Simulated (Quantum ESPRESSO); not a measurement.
# Quantum ESPRESSO run on TiOF2 (P2_1, 16 atoms in the cell): self-consistent single point

Level of theory: PBEsol, GBRV 1.5 ultrasoft (PBESOL) pseudopotentials (plane waves; Quantum ESPRESSO).

Input:

```fortran
&CONTROL
   calculation = 'scf'
   prefix = 'scf'
   outdir = './tmp/'
   pseudo_dir = './'
   tprnfor = .true.
   tstress = .true.
/
&SYSTEM
   ibrav = 0
   nat = 16
   ntyp = 3
   ecutwfc = 50
   ecutrho = 400
   occupations = 'fixed'
   nbnd = 66
/
&ELECTRONS
   conv_thr = 1.0d-10
   mixing_beta = 0.3
/
ATOMIC_SPECIES
Ti    47.8670  ti_pbesol_v1.4.uspp.F.UPF
O     15.9990  o_pbesol_v1.2.uspp.F.UPF
F     18.9984  f_pbesol_v1.4.uspp.F.UPF
ATOMIC_POSITIONS {crystal}
Ti    0.1189800000    0.4675800000    0.9801300000
Ti    0.8810200000    0.9675800000    0.0198700000
Ti    0.4559100000    0.1900300000    0.7069000000
Ti    0.5440900000    0.6900300000    0.2931000000
O     0.7004300000    0.1331800000    0.9205900000
O     0.2995700000    0.6331800000    0.0794100000
O     0.3149100000    0.3688300000    0.7723200000
O     0.6850900000    0.8688300000    0.2276800000
F     0.1968500000    0.0545300000    0.7286300000
F     0.8031500000    0.5545300000    0.2713700000
F     0.8282400000    0.4947900000    0.8076500000
F     0.1717600000    0.9947900000    0.1923500000
F     0.8705600000    0.8308500000    0.7902400000
F     0.1294400000    0.3308500000    0.2097600000
F     0.6072400000    0.1906500000    0.4319200000
F     0.3927600000    0.6906500000    0.5680800000
K_POINTS {automatic}
4 2 4  1 1 1
CELL_PARAMETERS {angstrom}
   5.1844560000     0.0000000000     0.0000000000
   0.0000000000     8.8626260000     0.0000000000
  -0.1963200000     0.0000000000     5.6538390000
```

The program printed (abridged):

```
     Message from routine setup:
     using ibrav=0 with symmetry is DISCOURAGED, use correct ibrav instead
     G-vector sticks info
     --------------------
     sticks:   dense  smooth     PW     G-vecs:    dense   smooth      PW
     Sum        5225    2611    717               236691    83719   12105

     bravais-lattice index     =            0
     lattice parameter (alat)  =       9.7972  a.u.
     unit-cell volume          =    1753.0958 (a.u.)^3
     number of atoms/cell      =           16
     number of atomic types    =            3
     number of electrons       =       128.00
     number of Kohn-Sham states=           66
     kinetic-energy cutoff     =      50.0000  Ry
     charge density cutoff     =     400.0000  Ry
     scf convergence threshold =      1.0E-10
     mixing beta               =       0.3000
     number of iterations used =            8  plain     mixing
     Exchange-correlation= SLA  PW   PSX  PSC
                           (   1   4  10   8   0   0   0)

     crystal axes: (cart. coord. in units of alat)
               a(1) = (   1.000000   0.000000   0.000000 )
               a(2) = (   0.000000   1.709461   0.000000 )
               a(3) = (  -0.037867   0.000000   1.090537 )

     reciprocal axes: (cart. coord. in units 2 pi/alat)
               b(1) = (  1.000000 -0.000000  0.034723 )
               b(2) = (  0.000000  0.584980 -0.000000 )
               b(3) = (  0.000000  0.000000  0.916980 )

     ./ti_pbesol_v1.4.uspp.F.UPF
     Pseudo is Ultrasoft + core correction, Zval = 12.0
     Using radial grid of  851 points,  6 beta functions with:
     Q(r) pseudized with  6 coefficients,  rinner =    1.000   1.000   1.000
                                                       1.000   1.000

     ./o_pbesol_v1.2.uspp.F.UPF
     Pseudo is Ultrasoft + core correction, Zval =  6.0
     Using radial grid of  737 points,  5 beta functions with:
   [... lines left out ...]
        14        F      tau(  14) = (   0.1214970   0.5655752   0.2287510  )
        15        F      tau(  15) = (   0.5908845   0.3259088   0.4710246  )
        16        F      tau(  16) = (   0.3712485   1.1806393   0.6195120  )

     number of k points=     8
                       cart. coord. in units 2pi/alat
        k(    1) = (   0.1250000   0.1462449   0.1189629), wk =   0.2500000
        k(    2) = (   0.1250000   0.1462449   0.3482078), wk =   0.2500000
        k(    3) = (   0.1250000   0.1462449  -0.3395270), wk =   0.2500000
        k(    4) = (   0.1250000   0.1462449  -0.1102821), wk =   0.2500000
        k(    5) = (   0.3750000   0.1462449   0.1276437), wk =   0.2500000
        k(    6) = (   0.3750000   0.1462449   0.3568887), wk =   0.2500000
        k(    7) = (   0.3750000   0.1462449  -0.3308462), wk =   0.2500000
        k(    8) = (   0.3750000   0.1462449  -0.1016012), wk =   0.2500000

     Dense  grid:   236691 G-vectors     FFT dimensions: (  64, 108,  72)

     Smooth grid:    83719 G-vectors     FFT dimensions: (  45,  80,  50)

     Initial potential from superposition of free atoms

     starting charge     123.9998, renormalised to     128.0000

     negative rho (up, down):  4.402E-03 0.000E+00
     Self-consistent Calculation

     iteration #  1     ecut=    50.00 Ry     beta= 0.30
     Davidson diagonalization with overlap
     ethr =  1.00E-02,  avg # of iterations =  2.0

     negative rho (up, down):  5.227E-03 0.000E+00

     total energy              =    -995.11319249 Ry
     estimated scf accuracy    <       1.65393704 Ry

     iteration #  2     ecut=    50.00 Ry     beta= 0.30
     Davidson diagonalization with overlap
     ethr =  1.29E-03,  avg # of iterations =  4.0

     negative rho (up, down):  4.751E-03 0.000E+00

     total energy              =    -995.46704393 Ry
     estimated scf accuracy    <       0.23544205 Ry

     iteration #  3     ecut=    50.00 Ry     beta= 0.30
     Davidson diagonalization with overlap
     ethr =  1.84E-04,  avg # of iterations =  2.0

     negative rho (up, down):  4.047E-03 0.000E+00

     total energy              =    -995.47244211 Ry
     estimated scf accuracy    <       0.06671878 Ry

   [... 13 blocks of this kind left out ...]

     iteration # 17     ecut=    50.00 Ry     beta= 0.30
     Davidson diagonalization with overlap
     ethr =  3.20E-12,  avg # of iterations =  1.5

     negative rho (up, down):  3.910E-03 0.000E+00

     total energy              =    -995.49211264 Ry
     estimated scf accuracy    <          4.2E-09 Ry

     iteration # 18     ecut=    50.00 Ry     beta= 0.30
     Davidson diagonalization with overlap
     ethr =  3.20E-12,  avg # of iterations =  3.4

     negative rho (up, down):  3.910E-03 0.000E+00
     End of self-consistent calculation

          k = 0.1250 0.1462 0.1190 ( 10449 PWs)   bands (ev):

   -54.6403 -54.6379 -54.6336 -54.6312 -31.2755 -31.2734 -31.2659 -31.2639
   -31.1922 -31.1893 -31.1841 -31.1762 -31.0981 -31.0817 -31.0442 -31.0180
   -20.3072 -20.2910 -19.8710 -19.8493 -19.7559 -19.7502 -19.5808 -19.5502
   -14.8355 -14.7452 -14.5947 -14.5059  -3.1398  -3.1052  -2.7251  -2.6640
    -2.5685  -2.5186  -2.4589  -2.3483  -2.2998  -2.2833  -2.1960  -2.1714
    -2.1222  -2.0693  -1.9825  -1.9155  -1.7207  -1.6593  -1.5152  -1.4734
    -1.4358  -1.3609  -1.3050  -1.2205  -1.1426  -1.0847  -0.9654  -0.9209
    -0.5478  -0.4499  -0.3841  -0.3423   0.0730   0.1703   0.2459   0.3312
     4.5601   4.7609

          k = 0.1250 0.1462 0.3482 ( 10458 PWs)   bands (ev):

   -54.6403 -54.6379 -54.6336 -54.6312 -31.2761 -31.2736 -31.2654 -31.2639
   -31.1923 -31.1893 -31.1842 -31.1762 -31.0981 -31.0817 -31.0442 -31.0180
   -20.2928 -20.2847 -19.8907 -19.8483 -19.7565 -19.7453 -19.5825 -19.5522
   -14.8387 -14.7480 -14.5947 -14.5056  -3.1321  -3.0990  -2.7510  -2.6764
    -2.5455  -2.4488  -2.4161  -2.3420  -2.2815  -2.2669  -2.2063  -2.1643
    -2.0845  -2.0571  -1.9524  -1.9052  -1.7758  -1.6413  -1.5626  -1.4948
    -1.3805  -1.3425  -1.3095  -1.2348  -1.1627  -1.1525  -1.0078  -0.9623
    -0.5627  -0.4667  -0.3897  -0.3250   0.0533   0.1054   0.2222   0.3542
     4.5449   4.7588

   [... 6 blocks of this kind left out ...]

     highest occupied, lowest unoccupied level (ev):     0.3746    4.5449

!    total energy              =    -995.49211264 Ry
     estimated scf accuracy    <          5.0E-11 Ry

     The total energy is the sum of the following terms:
     one-electron contribution =    -683.76948830 Ry
     hartree contribution      =     383.16075203 Ry
     xc contribution           =    -173.27254267 Ry
     ewald contribution        =    -521.61083369 Ry

     convergence has been achieved in  18 iterations

     negative rho (up, down):  3.910E-03 0.000E+00

     Forces acting on atoms (cartesian axes, Ry/au):

     atom    1 type  1   force =    -0.00521238   -0.00472861    0.00436904
   [... lines left out ...]
     atom    5 type  2   force =    -0.00033218   -0.00200658   -0.00103798
     atom    6 type  2   force =     0.00033218   -0.00200658    0.00103798
     atom    7 type  2   force =     0.00278360   -0.00005043    0.00451781
     atom    8 type  2   force =    -0.00278360   -0.00005043   -0.00451781
     atom    9 type  3   force =     0.00330992    0.00631261    0.00126374
     atom   10 type  3   force =    -0.00330992    0.00631261   -0.00126374
     atom   11 type  3   force =     0.00888515   -0.00199653    0.00777065
     atom   12 type  3   force =    -0.00888515   -0.00199653   -0.00777065
     atom   13 type  3   force =     0.00269083    0.00555713    0.00622549
     atom   14 type  3   force =    -0.00269083    0.00555713   -0.00622549
     atom   15 type  3   force =    -0.00675986    0.00127644    0.00829461
     atom   16 type  3   force =     0.00675986    0.00127644   -0.00829461

     Total force =     0.033259     Total SCF correction =     0.000020

     negative rho (up, down):  3.910E-03 0.000E+00
          total   stress  (Ry/bohr**3)                   (kbar)     P=      -10.72
  -0.00007756   0.00000000   0.00001276          -11.41        0.00        1.88
   0.00000000  -0.00005357   0.00000000            0.00       -7.88        0.00
   0.00001276   0.00000000  -0.00008743            1.88        0.00      -12.86

   JOB DONE.
```

The run converged in 18 iterations.

The starting cell comes from a database of computed structures (which also holds hypothetical and non-ambient phases and stackings), without a prior relaxation at this level. Its lattice was rescaled by a random factor within 2.5 % of one. The shifted mesh does not hold Γ, so a gap read on it misses any band edge there.

Cost on one core of a shared machine: roughly 5 min.
